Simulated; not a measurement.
Response to strain in SiC

Consider SiC in the wurtzite structure (space group P6_3mc, No. 186; a = 3.092 Å, c = 5.074 Å). Axes: x lies along a and z along c of the hexagonal cell.

Strains are applied to the cell and any free atomic positions relax; under biaxial strain the out-of-plane vector relaxes too.

Method: PBE, PAW, 420 eV (no spin-orbit coupling), earlier PAW set.

Candidates:
(a) strain tensor (xx, yy, zz, yz, xz, xy) = (+0.12, +1.28, +0.24, +0.61, −0.10, +0.19) %
(b) isotropic strain −1.43 %
(c) biaxial strain −4.57 %, plane normal [001], relaxed out of plane

For the base:

The smallest direct gap comes out as 3.95 eV.

Q: Order them by smallest direct gap, lowest first.

A: (a) strain tensor (xx, yy, zz, yz, xz, xy) = (+0.12, +1.28, +0.24, +0.61, −0.10, +0.19) % (3.84 eV), (b) isotropic strain −1.43 % (4.03 eV), (c) biaxial strain −4.57 %, plane normal [001], relaxed out of plane (4.49 eV)

Whether these cells are dynamically stable was not tested.
